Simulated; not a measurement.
Stackings of TiS2 on TiS2

Shifts are of the upper layer in fractions of its own cell; each row is held in its registry by symmetry or ends near it. The vacuum step is the top level less the bottom one. Sheets (TiS2 octahedral (1T)).

Methods: PBE+D3(BJ) (plane waves to 420 eV, PAW); PBE (plane waves to 420 eV, PAW); r2SCAN (plane waves to 500 eV, PAW). Geometries and values that name no level are of the first. No spin–orbit coupling; the runs are not spin-polarised. A dipole correction is on.

| registry and contact | space group | spacing (Å) | energy over the lowest (meV/Å²) | vacuum step (eV) |
|---|---|---|---|---|
| antiparallel, no shift; facing S atop S | P-6m2 | 3.26 | 10.0 | 0.00 |
| antiparallel, shifted by (1/3,2/3); facing atoms over hollows or bridges | P3m1 | 2.86 | 3.3 | -0.06 |
| parallel, no shift; facing atoms over hollows or bridges | P-3m1 | 2.72 | 0.0 | 0.00 |
| parallel, shifted by (1/3,2/3); facing atoms over hollows or bridges | P-3m1 | 2.95 | ___ | 0.00 |
| parallel, shifted by (2/3,1/3); facing S atop S | P-3m1 | 3.27 | 10.2 | 0.00 |

Task: What belongs in the gaps?

Result: 
- parallel, shifted by (1/3,2/3); facing atoms over hollows or bridges, energy over the lowest (meV/Å²): 5.1
